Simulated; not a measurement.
Consider AlAs in the zinc blende structure (space group F-43m, No. 216).

```
CELL_PARAMETERS angstrom
      0.00000     2.83826     2.83826
      2.83826     0.00000     2.83826
      2.83826     2.83826     0.00000
ATOMIC_POSITIONS crystal
  As 0.75000 0.75000 0.75000
  Al 0.00000 0.00000 0.00000
```

The values are results of DFT with r2SCAN, PAW potentials and a 500 eV plane-wave cutoff, no spin-orbit coupling, earlier PAW set, not measurements.

Before the change:

```
Quantity                Value
-------------------  --------
Smallest direct gap   2.63 eV
Pressure             0.00 GPa
```

Now apply this change: the cell is scaled by 0.9492 in all directions, atoms relaxed at fixed cell.

Task: What happens to the smallest direct gap and pressure?

Result: The smallest direct gap grows by 1.384 eV (2.63 eV → 4.02 eV); the pressure goes from zero to 16.42 GPa.

The cells carry an imposed strain or load. No phonon test of stability was made.
